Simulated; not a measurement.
CaO (rock salt, Fm-3m): three-phonon plus isotope scattering at 300 K, which omits the four-phonon, boundary and defect scattering of a real crystal, from the program (plane waves, PAW) with several functionals, beside measured values. Phonon and k meshes: LDA 8×8×8 / 8×8×8; PBEsol 8×8×8 / 8×8×8; PBE 8×8×8 / 8×8×8; r2SCAN 8×8×8 / 8×8×8. Unless called populations, κ holds the coherence term between modes besides the Boltzmann populations. Scattering mesh 19×19×19. Misses against the measured value stand in brackets.

```
quantity                                         LDA       PBEsol           PBE       r2SCAN  measured
--------------------------------------  ------------  -----------  ------------  -----------  --------
lattice thermal conductivity (W/(m K))  32.9 (+22 %)  26.1 (-3 %)  20.6 (-24 %)  28.6 (+6 %)        27
```

Static volumes: LDA 13.04, PBEsol 13.54, r2SCAN 13.78, PBE 14.09 Å³/atom. The lattice thermal conductivity does not move one way with the volume in this order; PBEsol lies closest to the measured value, and PBE is low by 24 %.

These misses hold whatever the vibrational approximation and the meshes add; that part was not separated from the functional's.

Measured values: Cormac Toher, Corey Oses, Jose J. Plata et al., Physical Review Materials (2017), arXiv:1611.05714.

The PAW data sets were generated under PBE and serve the other functionals too.

The program is an electronic-structure code.
